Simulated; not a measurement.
We look at the energy of the reaction as written. Reaction: C (graphite) + 2 Hf (hcp) → cell A. Negative: the products are lower in energy.

Cell A: a sheet of composition Hf2C laid out as a (111) plane of HfC (rock salt, Fm-3m), 3 atoms, hexagonal cell of 3.27 Å (9.2 Å²), symmetry P-3m1, 2.5 Å thick under 16 Å of vacuum, in-plane vectors held at the crystal's; planes from bottom to top: Hf | C | Hf; all atoms within 0.5 Å of the crystal's sites, so no reconstruction; a model cell; spin state with PBE: run without spin, k-point mesh 10×10×1.
```
CELL_PARAMETERS angstrom
      3.26687     0.00000     0.00000
     -1.63343     2.82919     0.00000
      0.00000     0.00000    18.66739
ATOMIC_POSITIONS crystal
  Hf 0.33333 0.66667 0.56733
  C  0.00000 0.00000 0.50000
  Hf 0.66667 0.33333 0.43267
```

Reference: C (graphite, P6₃/mmc), 4 atoms in the cell, k-point mesh 18×18×6 on the run's own vectors. Conventional cell: a = b = 2.465 Å, c = 6.741 Å, α = β = 90.00°, γ = 120.00°.

Reference: Hf (hcp, P6₃/mmc), 2 atoms in the cell, k-point mesh 24×24×12 on the run's own vectors. Conventional cell: a = 3.1696 Å, b = 3.1696 Å, c = 5.0229 Å, α = 90.00°, β = 90.00°, γ = 120.00°.

Plane-wave PAW calculations with the program, its PAW set soft_1, cutoff 420 eV, 500 eV for r2SCAN. The structures are at rest with PBE+D3(BJ), within the held lattices; other levels are single points on them. Neutral cells; Fermi-Dirac smearing of at most 0.10 eV in the solids, energies taken to zero width. The lattices are those relaxed with PBE+D3(BJ) or held as stated, so at other levels the solids can be strained, which adds to the spread. A dispersion term (D3(BJ), or D4 for r2SCAN) was computed beside these levels and is taken off wherever the name lacks it. Nuclei at rest; no vibrational terms. The runs are scalar-relativistic, without spin-orbit coupling. Cell A has symmetry P-3m1 and got no random move, so less symmetric positions, which may lie lower, weren't tried.

### Question
What is the computed value (r2SCAN+D4)?

### Answer
0.07 eV, for C (graphite) + 2 Hf (hcp) → cell A.

### Question
List the value at the remaining levels and say how far they part.

### Answer
| Level | value (eV) | less r2SCAN+D4 |
|---|---|---|
| PBE | 0.06 | -0.01 |
| PBE+D3(BJ) | 0.49 | 0.42 |
| r2SCAN | -0.01 | -0.08 |

The levels span 0.50 eV, from r2SCAN (-0.01) to PBE+D3(BJ) (0.49).
